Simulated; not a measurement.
A set of cells, compared by their size of the site moment on Fe.

Cell A: FeCo (CsCl type, Pm-3m), 2 atoms in the cell, k-point mesh 16×16×16 on the run's own vectors.
```xyz
2
Lattice="2.8443 0.0000 0.0000 0.0000 2.8443 0.0000 0.0000 0.0000 2.8443" Properties=species:S:1:pos:R:3 pbc="T T T"
Co     0.0000     0.0000     0.0000
Fe     1.4221     1.4221     1.4221
```

Cell B: FeNi3 (Cu3Au type, Pm-3m), 4 atoms in the cell, k-point mesh 14×14×14 on the run's own vectors.
```xyz
4
Lattice="3.5450 0.0000 0.0000 0.0000 3.5450 0.0000 0.0000 0.0000 3.5450" Properties=species:S:1:pos:R:3 pbc="T T T"
Fe     0.0000     0.0000     0.0000
Ni     0.0000     1.7725     1.7725
Ni     1.7725     0.0000     1.7725
Ni     1.7725     1.7725     0.0000
```

All numbers come from an electronic-structure code, plane waves with PAW, the program's default PAW set, cutoff 420 eV, 500 eV for r2SCAN. The structures are at rest with PBE; other levels are single points on them. HSE06 runs on coarser k-point meshes. Some cells are metallic or hold partly filled levels, where a hybrid on a coarse mesh is less sure. Neutral cells; Fermi-Dirac smearing of at most 0.10 eV in the solids, energies taken to zero width. The lattices are those relaxed with PBE, so at other levels the solids can be strained, which adds to the spread. Spin states are those reached from the starting moments, not proven ground states. A dispersion term ran beside these levels; it doesn't touch the electrons. Spin density integrated in a sphere around each atom; mean over the atoms, with the range where they differ.

Problem. Give the size of the site moment on Fe (μB) at the level PBE, cell by cell.

Solution. 
```csv
system,PBE
A,2.79
B,2.90
```

With PBE the value of B exceeds that of A by 0.11 μB.

Problem. How do the other levels compare?

Solution. 
```csv
system,r2SCAN,HSE06
A,3.09,3.34
B,3.22,3.55
```

With r2SCAN the value of B exceeds that of A by 0.13 μB. With HSE06 the value of B exceeds that of A by 0.21 μB.
